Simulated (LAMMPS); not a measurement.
Molecular dynamics of a melt made from Si (diamond structure), 1728 atoms, at 2360 K and 0 GPa, brought to that temperature within a few picoseconds.

All values are model results, not measurements: classical MD, pair style tersoff/mod/c, file Si.tersoff.modc; code LAMMPS.

```
t (ps)    Green-Kubo integral (mPa s)
--------  ---------------------------
0.002000                        0.206
0.004000                        0.336
0.006000                        0.456
0.008000                        0.564
0.01000                         0.658
0.01200                         0.738
0.01600                         0.857
0.02000                         0.924
0.02400                         0.945
0.03000                         0.917
0.03800                         0.837
0.04600                         0.793
0.05800                         0.880
0.07200                          1.14
0.08800                          1.34
0.1100                           1.41
0.1360                           1.59
0.1680                           1.72
0.2060                           1.88
0.2560                           2.04
0.3160                           2.20
0.3900                           2.34
0.4820                           2.48
0.5960                           2.57
0.7360                           2.61
0.9080                           2.58
1.122                            2.45
1.386                            2.47
1.710                            2.28
2.114                            2.09
2.610                            2.20
3.222                            2.06
3.980                            2.02
4.916                            1.85
6.070                            2.00
7.498                            2.36
```

State found: liquid.

### Question
Extract the shear viscosity (Green-Kubo) from the first plateau of the integral, before the noise of long times builds up.

### Answer
The integral first levels off between about 0.5 and 1.4 ps, at 2.45 to 2.61 mPa s. Its later drift, down to 1.85 mPa s and up again, is taken as noise, though it goes beyond the error bar given here. shear viscosity (Green-Kubo): 2.5 ± 0.3 mPa s.
